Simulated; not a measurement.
Subject: the energy of configuration A over configuration B. The value is E(A) − E(B).

Cell A: a stack of composition MnRe8 built on Re (hcp, P6₃/mmc) (0001), with 8 atoms on that crystal's sites, 9 atoms, hexagonal cell of 2.78 Å (6.7 Å²), symmetry P3m1, 17.8 Å thick under 16 Å of vacuum, in-plane vectors held at the crystal's, which may strain the added film; planes from bottom to top: Re × 8 | Mn, its two faces unlike (dipole correction applied); spin state with PBE: net moment 3.7 μB a cell, k-point mesh 19×19×1.
```xyz
9
Lattice="2.7765 0.0000 0.0000 1.3882 2.4045 0.0000 0.0000 0.0000 33.7916" Properties=species:S:1:pos:R:3 pbc="T T T"
Re     0.0000     0.0000     8.0627
Re     2.7765     1.6030    10.1686
Re     0.0000     0.0000    12.4869
Re     2.7765     1.6030    14.6689
Re     0.0000     0.0000    16.9655
Re     2.7765     1.6030    19.1565
Re     0.0000     0.0000    21.4500
Re     2.7765     1.6030    23.6261
Mn     1.3882     0.8015    25.8283
```

Cell B: a stack of composition MnRe8 built on Re (hcp, P6₃/mmc) (0001), with 8 atoms on that crystal's sites, 9 atoms, hexagonal cell of 2.78 Å (6.7 Å²), symmetry P3m1, 17.7 Å thick under 16 Å of vacuum, in-plane vectors held at the crystal's, which may strain the added film; planes from bottom to top: Re × 8 | Mn, its two faces unlike (dipole correction applied); spin state with PBE: net moment 3.7 μB a cell, k-point mesh 19×19×1.
```xyz
9
Lattice="2.7765 0.0000 0.0000 1.3882 2.4045 0.0000 0.0000 0.0000 33.7916" Properties=species:S:1:pos:R:3 pbc="T T T"
Re     0.0000     0.0000     8.0659
Re     2.7765     1.6030    10.1730
Re     0.0000     0.0000    12.4883
Re     2.7765     1.6030    14.6739
Re     0.0000     0.0000    16.9661
Re     2.7765     1.6030    19.1645
Re     0.0000     0.0000    21.4536
Re     2.7765     1.6030    23.6202
Mn     0.0000     0.0000    25.8080
```

Computed with an electronic-structure code (plane waves, PAW), the program's default PAW set, cutoff 420 eV. The structures are at rest with PBE, within the held lattices. Neutral cells; Fermi-Dirac smearing of at most 0.10 eV in the solids, energies taken to zero width. A dispersion term (D3(BJ), or D4 for r2SCAN) was computed beside these levels and is taken off wherever the name lacks it. Nuclei at rest; no vibrational terms. The structures are the rest points that the relaxations reached, not proven lowest. Spin-orbit coupling is left out. With one Mn atom per cell, the Mn layer is held ferromagnetic in both; antiferromagnetic orders, which need a larger cell and may lie lower, weren't tried and could change the order of the two stackings. Values are for these cell sizes. Cell A has symmetry P3m1 and got no random move, so less symmetric positions, which may lie lower, weren't tried. Cell B has symmetry P3m1 and got no random move, so less symmetric positions, which may lie lower, weren't tried.

Task: What is the computed value (PBE)?

Result: -0.02 eV for A less B, too close to call.

The program is a first-principles code.
